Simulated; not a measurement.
# Effect of 1 layer on Re

The reference is Re in the hcp (Mg type) structure (space group P6_3/mmc, No. 194; a = 2.758 Å, c = 4.463 Å). Axes: x lies along a and z along c of the hexagonal cell.

Perturbation: a free-standing slab of 1 layer (1 atom, 1 a layer) is cut normal to the z axis, with 15 Å of vacuum and the in-plane cell held at bulk; forces were under the threshold from the start, so the atoms kept their bulk positions.

Calculations: Kohn–Sham DFT with the r2SCAN functional, run with PAW and 500 eV plane waves, scalar-relativistic without spin-orbit coupling. Γ-centred 19×19×1 mesh, Fermi–Dirac width 0.05 eV, for the changed cell.

The shortest interatomic distance increases by 0.017 Å to 2.758 Å, only because the slightly shorter contacts between layers are gone: the in-plane distance is held at its bulk value, so no bond has stretched. The band gap remains zero.

Cost of the whole job for the changed cell (relaxation, final SCF and bands): roughly 13 core-seconds.

No phonon test of stability was made. The final runs are not spin-polarised.
